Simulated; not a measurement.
A 65-atom cell of Se on the Si site + 1 H in silicon, charge +1, off equilibrium (a step of a relaxation). Method: PBE, PAW (plane waves to 420 eV). 2×2×2 shifted k-points, no spin polarisation. The relaxation began from the geometry relaxed at the charge before, with small random moves. Other starts of this defect can end lower.

```
65
Lattice="10.940 0.000 0.000 0.000 10.940 0.000 0.000 0.000 10.940" Properties=species:S:1:pos:R:3 pbc="T T T"
Se    -0.524    -0.560    -0.558
Si     0.042     2.800     2.766
Si     1.541     1.577     1.542
Si     1.382     4.142     4.135
Si     2.768     0.055     2.774
Si     2.776     2.815     0.051
Si     4.131     1.390     4.132
Si     4.125     4.137     1.386
Si     0.006     0.018     5.482
Si     0.005     2.750     8.188
Si     1.378     1.384     6.844
Si     1.382     4.122     9.598
Si     2.735     0.064     8.233
Si     2.747     2.757     5.494
Si     4.111     1.398     9.592
Si     4.113     4.125     6.863
Si     0.003     5.493     0.009
Si    -0.001     8.198     2.749
Si     1.380     6.848     1.391
Si     1.385     9.606     4.116
Si     2.752     5.494     2.752
Si     2.772     8.244     0.027
Si     4.109     6.872     4.117
Si     4.107     9.604     1.391
Si    -0.009     5.466     5.462
Si     0.017     8.184     8.143
Si     1.366     6.812     6.802
Si     1.493     9.438     9.387
Si     2.729     5.492     8.215
Si     2.724     8.216     5.481
Si     4.097     6.859     9.585
Si     4.092     9.579     6.854
Si     5.480     0.008     0.008
Si     5.481     2.758     2.759
Si     6.842     1.383     1.384
Si     6.853     4.121     4.114
Si     8.186     0.066     2.756
Si     8.179     2.762     0.011
Si     9.595     1.398     4.115
Si     9.586     4.123     1.391
Si     5.457    -0.008     5.467
Si     5.482     2.741     8.211
Si     6.801     1.370     6.811
Si     6.849     4.098     9.579
Si     8.128    -0.009     8.174
Si     8.205     2.743     5.483
Si     9.395     1.538     9.430
Si     9.574     4.104     6.857
Si     5.462     5.470    -0.011
Si     5.476     8.219     2.734
Si     6.803     6.816     1.368
Si     6.847     9.585     4.093
Si     8.205     5.484     2.735
Si     8.172     8.132     0.010
Si     9.575     6.853     4.101
Si     9.418     9.444     1.466
Si     5.481     5.487     5.480
Si     5.461     8.224     8.218
Si     6.842     6.857     6.851
Si     6.840     9.586     9.576
Si     8.214     5.469     8.216
Si     8.206     8.223     5.468
Si     9.572     6.847     9.580
Si     9.570     9.584     6.844
H      0.686     0.670     0.710
```

Problem. Which atoms (counted from 1) feel the largest forces, and how much energy is released by the end of this relaxation?

Solution. 
| atom | Fx | Fy | Fz | size (eV/Å) |
|---|---|---|---|---|
| Si47 | 0.25 | -0.93 | -0.12 | 0.97 |
| Si38 | 0.18 | 0.23 | 0.78 | 0.84 |
Relaxation lowers the energy by 0.25 eV.
